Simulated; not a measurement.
Rocksalt MgSe under load (space group R-3m once strained), r2SCAN with spin-orbit coupling, rigid bands run with an electronic-structure code. Condition of this run: uniaxial stress along [111] of 1 GPa (compression positive) (the target of the relaxation). Band gap 2.31 eV, N_c = 1.35e19 cm⁻³ and N_v = 2.20e19 cm⁻³ at 300 K, direction-averaged conductivity masses of 0.309 mₑ (electrons) and 0.791 mₑ (holes). Take k_BT = 0.02585 eV.

### Question
What built-in voltage has an abrupt junction with N_A = 1e16 and N_D = 1e18 cm⁻³, all dopants ionised?

### Answer
V_bi = E_g/e − (k_BT/e) ln(N_c N_v/(N_A N_D)) = 2.31 − 0.02585 × 10.30 = 2.04 V, for the computed gap.

### Question
What thermal injection velocity √(2k_BT/πm) do the direction-averaged masses give for a ballistic channel?

### Answer
9.68e6 cm/s for electrons and 6.05e6 cm/s for holes, a ratio of √(m_h/m_e) = 1.60, for dilute carriers. For holes this is only a rough guide: under this stress they are much lighter along [111] than across it, so a real channel's value depends on its direction.

### Question
Find the intrinsic carrier density and the intrinsic Fermi level.

### Answer
n_i = √(N_c N_v) exp(−E_g/2k_BT) = 1.72e19 × exp(−44.68) = 6.8e-1 cm⁻³. The level lies (k_BT/2) ln(N_v/N_c) = 6 meV from mid-gap (positive towards the conduction band). Each 0.1 eV added to the gap lowers n_i by a factor of 6.9.

Rigid bands with the computed gap; masses take one relaxation time for all states.
